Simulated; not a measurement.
Cell and atoms of amorphous alumina (Al52O78):

```
Al2O3
1.0
   11.98934     0.35416    -0.27622
    0.35416    10.48890    -0.22346
   -0.27622    -0.22346    11.80812
Al O
52 78
Direct
  0.09553   0.05701   0.76803
  0.24037   0.57804   0.43837
  0.35444   0.02674   0.16979
  0.38428   0.60032   0.92711
  0.59138   0.46309   0.90773
  0.66445   0.68594   0.30134
  0.32045   0.85357   0.50027
  0.43970   0.32818   0.06532
  0.52753   0.92368   0.37384
  0.98328   0.72435   0.67544
  0.49432   0.78682   0.12100
  0.88894   0.49008   0.29164
  0.34831   0.86434   0.95537
  0.09347   0.85093   0.44039
  0.41003   0.12216   0.94711
  0.64211   0.34074   0.50684
  0.09348   0.95382   0.04769
  0.73604   0.62921   0.56675
  0.50099   0.63960   0.44875
  0.02024   0.21899   0.96617
  0.54453   0.70591   0.72749
  0.17415   0.32952   0.63334
  0.23751   0.43093   0.21640
  0.95017   0.03918   0.28534
  0.71435   0.95827   0.21346
  0.62307   0.90324   0.91849
  0.19772   0.56183   0.76117
  0.61815   0.14777   0.09012
  0.69115   0.07099   0.54442
  0.92487   0.96774   0.55059
  0.01689   0.48082   0.05588
  0.08958   0.34606   0.41682
  0.72871   0.65784   0.04235
  0.86441   0.18770   0.72633
  0.42795   0.98050   0.72131
  0.90398   0.75124   0.23159
  0.20165   0.07932   0.58013
  0.79066   0.67519   0.80550
  0.82169   0.05425   0.96032
  0.63126   0.16872   0.80917
  0.95988   0.75474   0.97104
  0.15266   0.17602   0.19921
  0.74202   0.24000   0.31709
  0.52723   0.42363   0.25419
  0.11514   0.67114   0.19780
  0.43039   0.21800   0.62397
  0.20798   0.36921   0.96087
  0.97551   0.45062   0.80610
  0.88802   0.43759   0.56766
  0.40553   0.48613   0.60231
  0.78445   0.35290   0.07829
  0.24957   0.78390   0.71126
  0.83831   0.51711   0.80805
  0.73487   0.20617   0.47105
  0.38170   0.39338   0.19979
  0.70532   0.74466   0.91743
  0.94682   0.42044   0.42361
  0.57768   0.32245   0.13399
  0.16964   0.47831   0.08524
  0.55208   0.15666   0.94348
  0.78657   0.94241   0.53745
  0.07088   0.34801   0.89181
  0.61276   0.35242   0.35943
  0.30990   0.74850   0.85147
  0.33454   0.27339   0.96030
  0.32440   0.34758   0.64467
  0.78567   0.39491   0.22862
  0.51580   0.60092   0.83878
  0.96295   0.06143   0.67739
  0.65023   0.67989   0.45349
  0.20817   0.96387   0.46206
  0.46812   0.46560   0.98952
  0.05714   0.04892   0.17988
  0.30009   0.59814   0.66716
  0.92104   0.33082   0.67894
  0.13962   0.32943   0.27836
  0.14351   0.23795   0.06291
  0.72435   0.15698   0.68192
  0.09447   0.45913   0.70781
  0.08715   0.77682   0.07747
  0.00449   0.81879   0.55920
  0.71126   0.49243   0.01116
  0.86197   0.71320   0.08362
  0.62987   0.70604   0.14320
  0.37029   0.83935   0.64421
  0.91185   0.76557   0.80681
  0.35055   0.08097   0.59898
  0.09174   0.05696   0.91844
  0.26033   0.95077   0.06087
  0.38236   0.70904   0.05153
  0.85786   0.91589   0.24000
  0.88267   0.18540   0.29824
  0.73974   0.45785   0.54637
  0.38380   0.53033   0.45139
  0.26164   0.50400   0.88686
  0.71267   0.01711   0.85944
  0.16408   0.46149   0.49272
  0.49586   0.88482   0.99861
  0.99577   0.99322   0.42347
  0.27431   0.11474   0.26223
  0.89066   0.61128   0.59760
  0.99444   0.55570   0.19922
  0.81617   0.64678   0.30172
  0.63671   0.33464   0.82734
  0.53654   0.58945   0.29670
  0.21735   0.58424   0.28482
  0.16393   0.18481   0.71146
  0.65224   0.86081   0.31006
  0.44257   0.80426   0.42906
  0.89591   0.17259   0.87731
  0.93145   0.34899   0.05090
  0.93530   0.93297   0.99527
  0.17577   0.94251   0.68765
  0.44116   0.13112   0.10192
  0.75934   0.19041   0.04694
  0.69147   0.69851   0.69388
  0.51140   0.60753   0.60294
  0.21350   0.73743   0.47977
  0.35419   0.00424   0.85634
  0.51469   0.33971   0.57595
  0.68327   0.96888   0.06528
  0.50718   0.12610   0.72748
  0.11952   0.70801   0.73857
  0.66399   0.11733   0.24121
  0.13277   0.22490   0.51021
  0.00428   0.58397   0.94084
  0.45117   0.90827   0.23016
  0.54011   0.86946   0.77992
  0.55792   0.03716   0.48136
  0.04333   0.77065   0.30336
```

Methods: PBE, scalar-relativistic without spin-orbit coupling; r2SCAN, scalar-relativistic without spin-orbit coupling; HSE06, scalar-relativistic without spin-orbit coupling. Neutral PBE cell, which sets geometry, pressure and energy: sampling: a 2×2×2 Γ-centred mesh; Fermi-Dirac width 0.02 eV; no spin polarisation. Exact exchange is cut at the faces of this 10 Å cell, which leaves hybrid gaps a finite-size error.

It comes from a first-principles melt-quench run, relaxed afterwards. The hot cell started wider than the set density and was brought back towards it in steps. It is a model cell: composition and starting density were chosen by hand, and all elements were melted together. No dispersion term was used. Its density started from a set value of 2.97 and ended at 2.97 g/cm³. The simulated quench (nominally 2200 K/ps over its main leg) is rapid and tends to freeze in more defects than a deposited or slowly cooled glass has. A cell of this size samples the disorder only roughly. Volume and shape were free in the relaxation.

Q: Give the pressure, the energy against reference phases and the spacing of the highest filled and lowest empty levels.

A: 
| Quantity | Value |
|---|---|
| Pressure on a 2×2×2 Γ-centred mesh | 0.01 GPa |
| Largest force and stress component on that mesh (the relaxation ran on the zone centre alone) | 0.03 eV/Å and 0.0 GPa |
| Energy relative to corundum (lowest mix at this level among the phases computed, not always the ambient ones) | 0.189 eV/atom |
| Level gap on a 2×2×2 Γ-centred mesh (PBE) | 2.85 eV |
| Level gap at the zone centre (PBE) | 2.85 eV |
| Level gap at the zone centre (r2SCAN) | 3.47 eV |
| Level gap at the zone centre (HSE06) | 4.51 eV |
| Distance between the nearest levels spread over more than a fifth of the atoms or a third of the atoms of their main element (six at least) (PBE, zone centre) | 3.94 eV |

Q: At PBE and the zone centre, how localised are the states just below and above the Fermi level (participation number: the atoms over which a state spreads)?

A: The highest filled state is spread over 4.4 atoms' worth, largest on O104, with weights by element (charge in smoothed Voronoi cells) O 0.95, Al 0.05. The lowest empty state is spread over 98.9 atoms' worth, largest on Al45, with weights by element (charge in smoothed Voronoi cells) O 0.57, Al 0.43.

At PBE the levels at the filled edge of the gap are localised (band-tail or defect states), and the nearest spread-out levels lie 3.9 eV apart at the zone centre.

Cut-offs for bonds: Al-Al 2.66 Å, Al-O 2.26 Å, O-O 1.58 Å. Two cations that share two anions don't count as bonded, nor two that share one unless they lie closer than Al-Al 2.59 Å.

Added carriers, by PBE, scalar-relativistic without spin-orbit coupling on the zone centre alone. Charged cells keep the cell fixed and stand in a uniform background, with no image correction, at a width of 0.01 eV; where the count is odd the moment is locked at 1 μB, unless the neutral cell bore moments. Each starts from the undistorted neutral geometry alone. PBE's self-interaction favours spread-out carriers, so it can miss traps that a hybrid finds.

Q: What happens at PBE when the cell takes an extra electron and the atoms relax?

A: Relaxation lowers the charged cell by 0.02 eV. The largest moves are Al45 0.04 Å, Al31 0.03 Å, O102 0.03 Å, Al36 0.03 Å. The level that holds the added charge spreads over 94.2 atoms' worth, most on Al45 (weight 0.04): a carrier spread over the cell. No bond crosses its cut-off with a change of over 0.15 Å (metal-metal contacts aside). Made neutral again at that geometry, the cell lies +0.03 eV from the neutral start.

Q: What happens at PBE when the cell takes a hole and the atoms relax?

A: Relaxation lowers the charged cell by 0.28 eV. The largest moves are O53 0.43 Å, Al48 0.34 Å, O116 0.20 Å, O126 0.18 Å. The level that was emptied spreads over 3.0 atoms' worth, most on O126 (weight 0.41): a localised (trapped) carrier, which neighbours of that atom can share. Bonds broken: Al48-O126. Made neutral again at that geometry, the cell lies +1.09 eV from the neutral start.
